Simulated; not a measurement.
```
CELL_PARAMETERS angstrom
     -0.06052     3.01431     3.01431
      3.01431    -0.06052     3.01431
      3.01431     3.01431    -0.06052
ATOMIC_POSITIONS crystal
  Zn 0.50175 0.50175 0.50175
  Te 0.24825 0.24825 0.24825
```

All values below come from r2SCAN with spin-orbit coupling, rigid bands (plane waves, PAW). Condition of this run: uniaxial stress along [111] of 2 GPa (compression positive) (the target of the relaxation). Geometry: cell and atoms relaxed with r2SCAN, then loaded as said.

Problem. Predict the hole conductivity mass (n e² τ/σ) of dilute holes at 300 K, with σ averaged over all directions.

Solution. 0.34 mₑ. This average hides a strong anisotropy: the holes are lighter along [111] than across it.

Problem. What conductivity effective mass do dilute electrons have at 300 K, with σ averaged in the same way?

Solution. 0.122 mₑ.

Problem. And the band gap?

Solution. 1.49 eV at this level; semilocal functionals usually fall short of the measured gap.

Rigid bands, one relaxation time for all states, no polarons.
